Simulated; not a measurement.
Model: beta-cristobalite SiO2(100) with geminal silanols, 2x2 cell, lowest Si atoms H-capped and held; cell 10.3 x 10.3 Å; in-plane lattice constant set by hand; about 5 Å thick over the host's atoms, 20 atoms held. Level of theory: PBE-D3(BJ) (plane waves to 420 eV, PAW). k mesh 1 x 1 x 1. The slab states were run without spin polarisation. Results hold for this slab, coverage and mesh. Energies are static: no zero-point or thermal part. Each state was relaxed from one prepared geometry.

One H2O a cell is brought to the surface left by an earlier step (SiH2Cl2 exchanges a ligand with a surface O-H group and HCl forms), after HCl has left. Relaxed result near the molecule:

| atom | x (Å) | y (Å) | z (Å) |
|---|---|---|---|
| Si(3) | 5.152 | 5.585 | 5.706 |
| H(37) | 1.626 | 9.446 | 6.957 |
| O(40) | 0.688 | 5.162 | 7.006 |
| H(41) | 0.642 | 5.799 | 7.735 |
| O(48) | 6.396 | 5.107 | 6.703 |
| O(50) | 3.842 | 5.905 | 6.626 |
| Si(a0) | 3.552 | 6.102 | 8.228 |
| Cl(a2) | 2.166 | 7.670 | 8.460 |
| H(a3) | 4.787 | 6.571 | 8.904 |
| H(a4) | 2.929 | 4.892 | 8.800 |
| O(b0) | 3.137 | 6.339 | 11.282 |
| H(b1) | 2.624 | 7.148 | 11.122 |
| H(b2) | 3.891 | 6.634 | 11.817 |

Task: What is the adsorption energy against the free H2O and the slab before, and how much of it is dispersion?

Result: -0.15 eV (negative: bound); the D3 term gives -0.07 eV of it. Its closest contacts to the rest of the cell: H(b1)...Cl(a2) 2.75 Å, O(b0)...H(a4) 2.88 Å, O(b0)...H(a3) 2.90 Å.

The cristobalite slab is an idealised model of a hydroxylated silica surface, not a relaxed bulk phase.
